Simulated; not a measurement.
Start of a relaxation of (GaSb)3/(InAs)3 zinc blende (001) superlattice on GaSb:

```xyz
12
Lattice="4.3996 0.0000 0.0000 0.0000 4.3996 0.0000 0.0000 0.0000 18.5270" Properties=species:S:1:pos:R:3 pbc="T T T"
Ga     0.0000     0.0000     0.0000
Sb     2.1998     0.0000     1.5503
Ga     2.1998     2.1998     3.1006
Sb     0.0000     2.1998     4.6508
Ga     0.0000     0.0000     6.2011
Sb     2.1998     0.0000     7.7514
In     2.1998     2.1998     9.2953
As     0.0000     2.1998    10.8329
In     0.0000     0.0000    12.3704
As     2.1998     0.0000    13.9080
In     2.1998     2.1998    15.4455
As     0.0000     2.1998    16.9831
```

The numbers are results of PBE (plane waves to 420 eV, PAW), not measurements. Scalar-relativistic, without spin–orbit coupling. Its k-point mesh 7×7×2, Fermi–Dirac width 0.01 eV.

Held fixed: cell quantities a, b, angles; free forces relaxed under 0.02 eV/Å.

Problem. What does it relax into, and how much energy is released?

Solution. The energy falls by 0.237 eV, and the end has space group Pmm2, which the start had and the run cannot lower.

```xyz
12
Lattice="4.3996 0.0000 0.0000 0.0000 4.3996 0.0000 0.0000 0.0000 18.5463" Properties=species:S:1:pos:R:3 pbc="T T T"
Ga     0.0000     0.0000    -0.0961
Sb     2.1998     0.0000     1.4508
Ga     2.1998     2.1998     2.9968
Sb     0.0000     2.1998     4.5462
Ga     0.0000     0.0000     6.1006
Sb     2.1998     0.0000     7.6353
In     2.1998     2.1998     9.4135
As     0.0000     2.1998    10.9487
In     0.0000     0.0000    12.4930
As     2.1998     0.0000    14.0274
In     2.1998     2.1998    15.5650
As     0.0000     2.1998    17.1144
```
